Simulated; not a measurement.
Start from TiB2 (space group P6/mmm, No. 191; a = 3.017 Å, c = 3.185 Å).

One thing is altered: an isotropic linear strain of −1.04 %; the atoms relax in the strained cell.

Levels (PAW): PBEsol (420 eV, no spin-orbit coupling); r2SCAN (500 eV, scalar-relativistic without spin-orbit coupling).

The geometry is relaxed with PBEsol.

- PBEsol pressure: 8.9 GPa

With r2SCAN at the same geometry, the pressure goes up by 4.5 GPa to 13.4 GPa.

Single points use the geometry relaxed with PBEsol. Their cutoffs differ, which shifts pressures a little. A case with no gap was solved on a k-mesh chosen for an insulator, which is coarse for it. Stability against distortions was not tested. All final runs are without spin polarisation.
